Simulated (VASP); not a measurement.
**Mg2Si: energy against strain**

Mg2Si (antifluorite, Fm-3m, 20.348 Å³/atom and stress up to 0.01 GPa in the relaxed cell, cube axes along x, y and z) under a strain ε along a cube axis (axis z), the other axes held. LDA in VASP (plane waves, PAW), 480 eV, 8×8×8 Γ-centred mesh, Gaussian smearing 0.05 eV; ions are relaxed, or left where forces stay under 0.02 eV/Å, within the symmetry of each cell.

Here s stands for strain and y for E less E0.

```
strain (%)  E less E0 (meV/atom)
----------  --------------------
-3.00                          ?
-1.50                       1.81
-1.00                       0.81
-0.50                       0.20
0.00                        0.00
0.50                        0.20
1.00                        0.78
1.50                        1.76
```

The 7 complete rows are fitted with a parabola, y against s. Least squares gives y = 0.001 - 0.0150·s + 0.7929·s². Residuals (row less fit): 0.002, 0.001, -0.007, -0.001, 0.008, 0.001, -0.003; standard error 0.006 (degrees of freedom: 4). Twice the quadratic coefficient over the volume, 2 × 0.7929 meV × 10⁴ × 0.1602 / 20.348 Å³, is the elastic constant C11 = 124.9 ± 0.4 GPa (± standard error of the fit, which holds the terms cut off).

Q: Predict the withheld y at s = -3.00 from the fit, and compare with the calculation.

A: y = 0.001 - 0.0150 × (-3.0) + 0.7929 × (-3.0)² = 7.182 meV/atom. The calculation gives 7.36 meV/atom, 0.178 meV/atom above the prediction (2.4 % of the range of y in the table). The row lies outside the fitted rows, so this is an extrapolation. The scatter of the fitted rows lies at the last printed digit.

A polynomial of degree 3 through the 12 other runs of the series gives 7.35 there, so most of the miss is curvature that the fit leaves out. This level leaves no gap over 0.05 eV at strain -3.00, -1.50, -1.00 %. Rows are the converged runs of the series near zero and its far end, less any whose ions stayed unrelaxed beside relaxed ones; series whose fitted rows scatter by over a few per cent of the range, as at a crossing or softening among them, aren't shown in this form. Most that stay on the fit to the last digits aren't either.
